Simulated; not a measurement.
# Effect of strain tensor (xx, yy, zz, yz, xz, xy) = (−0.10, +0.26, −0.50, +0.96, +0.78, −0.92) % on IrO2

The reference is IrO2 in the rutile structure (space group P4_2/mnm, No. 136; a = 4.488 Å, c = 3.162 Å). Axes: x, y, z lie along a, b, c of the conventional cell.

One thing is altered: the symmetric strain tensor [-0.0010 -0.0092 0.0077; -0.0092 0.0026 0.0096; 0.0077 0.0096 -0.0050], atoms relaxed at fixed cell.

Level of theory: r2SCAN (PAW; 500 eV plane waves; without spin-orbit coupling), earlier PAW set. k-mesh 11×11×15 (Γ-centred); smearing 0.05 eV (Fermi–Dirac).

| quantity | base | changed | shift |
|---|---|---|---|
| volume per atom | 10.61 Å³ | 10.57 Å³ | -0.04 Å³ |
| space group | P4_2/mnm (No. 136) | P-1 (No. 2) | – |
| shortest interatomic distance | 1.958 Å | 1.942 Å | -0.0169 Å |
| energy relative to the base (free energy F) | 0 meV/atom | +5.5 meV/atom | +5.5 meV/atom |
| pressure (mean of the normal stresses, compression positive) | 0.0 GPa | 1.5 GPa | +1.5 GPa |
| band gap | zero | zero | – |
| largest internal atomic displacement | – | 0.020 Å | – |
| stress (xx, yy, zz, yz, xz, xy; compression positive) (rough) | – | (0.8, 0.6, 3.1, -2.2, -1.8, 4.3) GPa | – |

Final structure:

```
IrO2
1.0
    4.48315    -0.04129     0.03478
   -0.04129     4.49930     0.04308
    0.02450     0.03035     3.14588
Ir O
2 4
Cartesian
  0.00000   0.00000   0.00000
  2.23318   2.24418   1.61187
  1.36861   1.37650   0.04411
  3.62464   0.84491   1.60733
  0.84172   3.64346   1.61642
  3.07325   3.08152   0.03375
```

Without a gap, meshes like the base's 11×11×15 leave anisotropic stresses uncertain by several tenths of a GPa, and small strain energies with them. Whether these cells are dynamically stable was not tested. No Hubbard U is applied, and correlation can decide whether such a compound is a metal. All final runs are without spin polarisation.
